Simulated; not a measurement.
Li2S, response to strain

Take Li2S in the anti-fluorite structure (space group Fm-3m, No. 225; a = 5.706 Å) as the base. Axes: x, y, z lie along the cube axes.

Strains are applied to the cell and any free atomic positions relax; under biaxial strain the out-of-plane vector relaxes too.

All numbers come from PBE (PAW; 420 eV plane waves; no SOC).

| biaxial strain, plane normal [111], relaxed out of plane (%) | out-of-plane strain (%) |
|---|---|
| 0 | 0.00 |
| 0.42 | -0.19 |
| 0.83 | ? |
| 1.25 | -0.53 |
| 1.67 | -0.71 |
| 2.08 | -0.88 |
| 2.5 | -1.05 |

Fit ε⊥ = −νε + γε² (strains in %) to the rows shown and predict the withheld row.

Least squares on the printed values gives ν = 0.44 (the biaxial Poisson response) and γ = 0.006 (largest residual 0.01 %); this predicts -0.36 %, and the run gives -0.35 %, in agreement.

Stability against distortions was not tested.
